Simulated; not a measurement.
Starting structure for O on the 1x1 (10-10) surface of wurtzite AlN (cut with top plane Al + N), one in a 1x1 cell, started at the site 'hollow Al-Al-N-N'.

```
CELL_PARAMETERS angstrom
      3.13025     0.00000     0.00000
      0.00000     5.01816     0.00000
      0.00000     0.00000    28.50000
ATOMIC_POSITIONS crystal
  Al 0.50000 0.02241 0.35083
  N  0.50000 0.37314 0.34316
  Al 0.00000 0.48987 0.37024
  N  0.00000 0.87145 0.37292
  Al 0.00000 0.99850 0.43815
  N  0.00000 0.37756 0.43675
  Al 0.50000 0.49439 0.46754
  N  0.50000 0.87668 0.46832
  Al 0.50000 0.99439 0.53246
  N  0.50000 0.37668 0.53168
  Al 0.00000 0.49850 0.56185
  N  0.00000 0.87756 0.56325
  Al 0.00000 0.98987 0.62976
  N  0.00000 0.37145 0.62708
  Al 0.50000 0.52241 0.64917
  N  0.50000 0.87314 0.65684
  O  0.06864 0.68066 0.68842
```

Computed with PBE (plane waves to 420 eV, PAW).

Model: 17-atom slab, 8.9 Å thick at the start under the adsorbate (thin: gaps and levels are the slab's own), 6x4x1 mesh, Fermi-Dirac 0.01 eV, dipole correction, 8 atoms held, the rest relaxed; no symmetry held; spin-polarised, no spin-orbit, no U, no dispersion correction. Held atoms (counted from 1): 1, 2, 3, 4, 5, 6, 7, 8.

**Question.** Which atoms move most when this structure relaxes, how far, and what energy is gained?

**Answer.** the energy falls by 3.06 eV. At the end it is bonded to Al + N. In PBE it is, or lies within 0.03 eV of, the lowest of the starts that converged. Moves over a fifth of the largest (Å, atoms counted from 1):

| atom | Δx | Δy | Δz |
|---|---|---|---|
| O17 | 1.34 | 0.20 | 0.37 |

Path of the relaxation:

```csv
step,E − E_final (eV)
1,3.062
2,1.718
4,0.515
5,0.279
6,0.117
7,0.041
9,0.000
10,0.000
```
